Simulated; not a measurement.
# Step by step: formation energy of Ti2AlC (P6₃/mmc) from the elements

This concerns the formation energy of Ti2AlC (P6₃/mmc) from the elements. Reaction: C (graphite) + 2 Ti (hcp) + Al (fcc) → Ti2AlC (P6₃/mmc). The sign is products less reactants. The value is per atom of the solid.

Ti2AlC (P6₃/mmc), 8 atoms in the cell; this is a cell whose start was taken from, or built on, an entry of a structure database, and that this text hasn't matched to a measured one; spin state with PBE: run without spin. Conventional cell: a = 3.0289 Å, b = 3.0289 Å, c = 13.5676 Å, α = 90.00°, β = 90.00°, γ = 120.00°.

Method: PAW, neutral cells at 0 K with nuclei at rest, on structures from PBE+D3(BJ). The program runs with its PAW set soft_1. Other levels take these structures, unless marked own geometry. The lattices are those relaxed with PBE+D3(BJ), so at other levels the solids can be strained, which adds to the spread. A dispersion term (D3(BJ), or D4 for r2SCAN) was computed beside these levels and is taken off wherever the name lacks it. Space groups of crystals are read within 0.01 Å.

Total energies of the cells in eV, at zero smearing width. They compare only within one column; the weights balance every element.

```csv
cell,atoms,weight,PBE,r2SCAN+D4 (own geometry)
Ti2AlC (P6₃/mmc),8,+2,-11581.22016,-11608.78609
C (graphite),4,−1,-1003.71747,-1006.96563
Ti (hcp),2,−4,-4999.30207,-5008.87954
Al (fcc),1,−4,-537.49687,-540.53707
```

PBE: 2 × (-11581.22016) − (-1003.71747) − 4 × (-4999.30207) − 4 × (-537.49687) = -11.527 eV; dividing by 16 atoms gives -0.72 eV/atom.

r2SCAN+D4 (own geometry): 2 × (-11608.78609) − (-1006.96563) − 4 × (-5008.87954) − 4 × (-540.53707) = -12.940 eV; dividing by 16 atoms gives -0.81 eV/atom.

What follows from the PBE value: A formula unit of Ti2AlC has 4 atoms, so it forms with -0.7204 × 4 = -2.882 eV, or -278.1 kJ/mol at 96.485 kJ/mol per eV.
